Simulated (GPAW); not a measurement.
Worked example: self-consistent single point of SiOs (P2_13, 8 atoms in the cell) in GPAW.

Level of theory: LDA (Perdew-Wang 92), GPAW PAW datasets LDA (gpaw-data 1.0.1) (plane waves; GPAW).

```xyz
8
Lattice="4.7290 0.0000 0.0000 0.0000 4.7290 0.0000 0.0000 0.0000 4.7290" Properties=species:S:1:pos:R:3 pbc="T T T"
Si     3.9724     3.9724     3.9724
Si     3.1211     0.7566     1.6079
Si     1.6079     3.1211     0.7566
Si     0.7566     1.6079     3.1211
Os     0.6621     0.6621     0.6621
Os     1.7024     4.0669     3.0266
Os     3.0266     1.7024     4.0669
Os     4.0669     3.0266     1.7024
```

Reference input (self-consistent single point, DFT LDA (Perdew-Wang 92), plane waves, GPAW PAW datasets LDA (gpaw-data 1.0.1)): mode = pw; ecut = 550 eV; xc = LDA; kpts = 5 5 5; mesh shift (steps) = 0 0 0; occupations.name = fermi-dirac; occupations.width = 0.1 eV; nbands = -12; convergence.density = 1e-05 e/electron; convergence.energy = 1e-05 eV/electron; symmetry.symmorphic = false; symmetry.tolerance = 0.0005. This run's input differs from it in these lines:

```diff
@@ -23,3 +23,3 @@
             nbands=-12,
-            convergence={'density': 1e-05, 'energy': 1e-05},
+            convergence={'density': 1e-05, 'energy': 1e-05, 'bands': 'all'},
             symmetry={'symmorphic': False, 'tolerance': 0.0005},
```

The program printed (abridged):

```
     iter     time        total  log10-change:
                         energy   eigst   dens
iter:   1 --:--:--   -77.298276   +0.85
iter:   2 --:--:--   -77.710637   +0.17  -1.26
iter:   3 --:--:--   -77.557637   -0.39  -1.26
iter:   4 --:--:--   -77.390115   -0.94  -1.35
iter:   5 --:--:--   -77.358392   -1.28  -1.96
iter:   6 --:--:--   -77.378964   -1.34  -2.03
iter:   7 --:--:--   -77.357158   -1.66  -2.24
iter:   8 --:--:--   -77.360417   -1.77  -2.37
iter:   9 --:--:--   -77.355724   -2.00  -2.47
iter:  10 --:--:--   -77.355906   -2.09  -2.65
iter:  11 --:--:--   -77.356097c  -2.23  -3.23
   [... lines left out ...]
iter: 100 --:--:--   -77.355965c  -6.87  -14.54c

Did not converge!

Here are some tips:

1) Make sure the geometry and spin-state is physically sound.
2) Use less aggressive density mixing.
3) Solve the eigenvalue problem more accurately at each scf-step.
4) Use a smoother distribution function for the occupation numbers.
5) Try adding more empty states.
6) Use enough k-points.
7) Don't let your structure optimization algorithm take too large steps.
8) Solve the Poisson equation more accurately.
9) Better initial guess for the wave functions.

See details here:

    https://gpaw.readthedocs.io/documentation/convergence.html
Traceback (most recent call last):
   [... frames left out ...]
gpaw.KohnShamConvergenceError: Did not converge!  See text output for help.
```

The run ended unconverged after 100 iterations. 

The starting cell comes from a database of published, mostly measured structures (it also holds non-ambient and calculated ones), without a prior relaxation at this level.

Cost on one core of a shared machine: roughly 90 s.
